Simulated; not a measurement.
System: rutile FeF2. Method: revPBE (PAW).

Run with plane-wave cutoff 520 eV, 12×12×16 k mesh (along the axes of the cell as run), Fermi–Dirac smearing 0.05 eV, spin-polarised with parallel moments, scalar-relativistic PAW data made under PBE.

Properties against volume:

Shape and atoms are relaxed at each volume.

```csv
V (Å³/atom),P (GPa),direct gap at Γ (eV),smallest gap on the k mesh (eV),c (Å)
12.569,3.77,0.811,0.360,3.378
12.831,1.78,0.811,0.361,3.392
13.092,-0.01,0.812,0.364,3.407
13.354,-1.60,0.814,0.369,3.423
13.616,-3.01,0.817,0.378,3.442
```

The fundamental gap (0.36 eV at the equilibrium volume, on the SCF mesh) lies elsewhere than Γ–Γ.

Measured, for comparison: band gap 3.4 eV (temperature not stated, no zero-point or thermal correction; as tabulated in Kim et al. (2020), doi:10.1038/s41597-020-00723-8).

Note: the magnetic order was assumed, not searched for or taken from measurement; the relaxation could not lower the start's symmetry, so the cell can be a saddle point above a distorted one; the volume lies 8 % above that of the published cell; without U or exact exchange, gaps and moments of open d shells tend to come out too small; the bulk modulus comes from volumes at which shape and atoms were relaxed.
